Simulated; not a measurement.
InP under load (space group R3m), r2SCAN with spin-orbit coupling, rigid bands. Condition of this run: uniaxial stress along [111] of 1 GPa (compression positive) (the target of the relaxation). Band gap 1.08 eV, N_c = 6.57e17 cm⁻³ and N_v = 1.19e19 cm⁻³ at 300 K, conductivity masses, averaged over directions, of 0.0911 mₑ (electrons) and 0.432 mₑ (holes). Under this stress the holes are much lighter along [111] than across it. Take k_BT = 0.02585 eV.

Question: What thermal injection velocity √(2k_BT/πm) limits a ballistic channel?

Answer: 1.78e7 cm/s for electrons and 8.19e6 cm/s for holes, a ratio of √(m_h/m_e) = 2.18, for dilute carriers.

Question: A film of it is 5 nm thick. Estimate the confinement energies in an infinite well.

Answer: ħ²π²/(2m t²) = 0.376 eV·nm²/(m/mₑ × t²) gives 165 meV for electrons and 34.8 meV for holes, so the gap would widen to about 1.28 eV. Finite barriers and nonparabolic bands lower this, and the holes' true level depends on the film's orientation and on how the stress splits the valence bands, which this average mass leaves out.

Question: Find the intrinsic carrier density and the intrinsic Fermi level.

Answer: n_i = √(N_c N_v) exp(−E_g/2k_BT) = 2.80e18 × exp(−20.89) = 2.4e9 cm⁻³. The level lies (k_BT/2) ln(N_v/N_c) = 37 meV from mid-gap (positive towards the conduction band). Each 0.1 eV added to the gap lowers n_i by a factor of 6.9.

Rigid bands with the computed gap; masses take one relaxation time for all states. Geometry: cell and atoms relaxed with PBEsol.
